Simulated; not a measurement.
(BeTe)2/(HgS)10 zinc blende (111) superlattice on HgS (HgS held in this type, which need not be the stable form), space group P3m1.

```
CELL_PARAMETERS angstrom
      4.23682     0.00000     0.00000
     -2.11841     3.66919     0.00000
      0.00000     0.00000    41.17498
ATOMIC_POSITIONS crystal
  Be 0.00000 0.00000 0.99065
  Te 0.00000 0.00000 0.04989
  Be 0.33333 0.66667 0.06773
  Te 0.33333 0.66667 0.12701
  Hg 0.66667 0.33333 0.15976
  S  0.66667 0.33333 0.22096
  Hg 0.00000 0.00000 0.24286
  S  0.00000 0.00000 0.30522
  Hg 0.33333 0.66667 0.32692
  S  0.33333 0.66667 0.38940
  Hg 0.66667 0.33333 0.41098
  S  0.66667 0.33333 0.47355
  Hg 0.00000 0.00000 0.49504
  S  0.00000 0.00000 0.55767
  Hg 0.33333 0.66667 0.57906
  S  0.33333 0.66667 0.64174
  Hg 0.66667 0.33333 0.66305
  S  0.66667 0.33333 0.72580
  Hg 0.00000 0.00000 0.74704
  S  0.00000 0.00000 0.80987
  Hg 0.33333 0.66667 0.83103
  S  0.33333 0.66667 0.89394
  Hg 0.66667 0.33333 0.91534
  S  0.66667 0.33333 0.97869
```

Calculation: PBE (plane waves to 420 eV, PAW). Scalar-relativistic, without spin–orbit coupling; with elements this heavy it can move edges by tenths of an eV. Its k-point mesh 9×9×1, Fermi–Dirac width 0.01 eV.

List the levels next to the gap at Γ of this cell's own (folded) zone, from the top of the valence band, E_v (taken as the highest valence level on the k-point mesh, which lies off Γ at (0, 1/9, 0); a finer mesh could move this zero) (the table ends after a fixed count of bands, which can cut a degenerate set).


```csv
band,E − E_v (eV)
v4,-0.513
v3,-0.499
v2,-0.499
v1,-0.074
c1,0.115
c2,0.115
c3,0.169
c4,0.534
```
